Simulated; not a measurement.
```
CELL_PARAMETERS angstrom
      2.79001     0.00000     0.00000
     -1.39501     2.41622     0.00000
      0.00000     0.00000    27.37286
ATOMIC_POSITIONS crystal
  Pd 0.00000 0.00000 0.00000
  Pd 0.33333 0.66667 0.08363
  Pd 0.66667 0.33333 0.16679
  Pd 0.00000 0.00000 0.25000
  Pd 0.33333 0.66667 0.33321
  Pd 0.66667 0.33333 0.41637
  Pd 0.00000 0.00000 0.50000
  Pd 0.66667 0.33333 0.58363
  Pd 0.33333 0.66667 0.66679
  Pd 0.00000 0.00000 0.75000
  Pd 0.66667 0.33333 0.83321
  Pd 0.33333 0.66667 0.91637
```

Level of theory: PBE (plane waves to 420 eV, PAW). Scalar-relativistic, without spin–orbit coupling. Its k-point mesh 27×27×4, Fermi–Dirac width 0.1 eV.

**Question.** This stack holds a planar fault. Which, and at what energy?

**Answer.** 2 × twin boundary in 3C of Pd, layers hccccchccccc; about 70 mJ/m² each.
